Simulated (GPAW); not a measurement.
**Refining one setting for Sb (P-1, 2 atoms in the cell)**

```yaml
crystal:
  lattice:
    - [2.17706, 1.25693, 3.82988]
    - [-2.17706, 1.25693, 3.82988]
    - [0.00000, -2.51386, 3.82988]
  atoms:
    - { symbol: Sb, position: [0.27827, 0.27726, 0.26194] }
    - { symbol: Sb, position: [0.72173, 0.72274, 0.73806] }
```

Method of the run: LDA (Perdew-Wang 92), GPAW PAW datasets LDA (gpaw-data 1.0.1) (plane waves; GPAW).

The starting cell comes from a database of computed structures (which also holds hypothetical and non-ambient phases and stackings), without a prior relaxation at this level. Its atoms were displaced at random from the sites of space group no. 166.

Held fixed: mode = pw; xc = LDA; kpts = 5 5 5; mesh shift (steps) = 0 0 0; occupations.name = methfessel-paxton; occupations.width = 0.2 eV; occupations.order = 1; nbands = -6; convergence.forces = 0.001 eV/Å; symmetry.symmorphic = false; symmetry.tolerance = 0.0005; maxiter = 120.

ΔF is the free energy per atom less that of the last row (1100 eV).

| ecut | ΔF (meV/atom) | pressure (GPa) | largest force (eV/Å) | plane waves | iterations |
|---|---|---|---|---|---|
| 220 eV | 1038.6 | -2.44 | 0.526 | 477 | 12 |
| 275 eV | 825.9 | -7.77 | 0.523 | 660 | 13 |
| 330 eV | 446.6 | -8.65 | 0.505 | 867 | 15 |
| 385 eV | 182.6 | -6.10 | 0.512 | 1087 | 15 |
| 440 eV | 57.9 | -3.65 | 0.514 | 1354 | 17 |
| 495 eV | 14.6 | -2.35 | 0.515 | 1588 | 14 |
| 550 eV | 3.4 | -1.84 | 0.511 | 1863 | 19 |
| 630 eV | 0.98 | -1.70 | 0.514 | 2271 | 17 |
| 715 eV | 0.75 | -1.70 | 0.516 | 2757 | 18 |
| 825 eV | 0.32 | -1.69 | 0.514 | 3405 | 19 |
| 960 eV | 0.05 | -1.68 | 0.513 | 4259 | 19 |
| 1100 eV | 0.00 | -1.68 | 0.510 | 5226 | 17 |
